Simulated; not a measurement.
## VPbO₃ (space group P4mm, No. 99; ferromagnetic)

```
CELL_PARAMETERS angstrom
      3.77490     0.00000     0.00000
      0.00000     3.77490     0.00000
      0.00000     0.00000     4.75057
ATOMIC_POSITIONS crystal
  V  0.00000 0.00000 0.56621
  Pb 0.50000 0.50000 0.00197
  O  0.00000 0.00000 0.21797
  O  0.00000 0.50000 0.69272
  O  0.50000 0.00000 0.69272
```

Calculations: Kohn–Sham DFT with the PBEsol+U (U_eff on d states: V 3.25 eV) functional, run with PAW and 420 eV plane waves, scalar-relativistic without spin-orbit coupling. Settings: 9×9×7 k-points, 0.05 eV Fermi–Dirac smearing.

| Item | Result |
|---|---|
| Volume per atom | 13.54 Å³ |
| Density | 7.51 g/cm³ |
| Band gap | 1.23 eV, direct at A |
| Magnetic state | ferromagnetic |
| Total energy | -3264.371 eV/atom (σ→0; compares only within this code and set-up) |

The magnetic state is the one reached from the starting moments; the real material's order can differ, and small cells can't hold many antiferromagnetic ones. Spin-orbit coupling, missing from the scalar runs, can matter with Pb. No phonon test of stability was made. The U values are a database's picks, fitted on other projectors than the ortho-atomic ones used here.
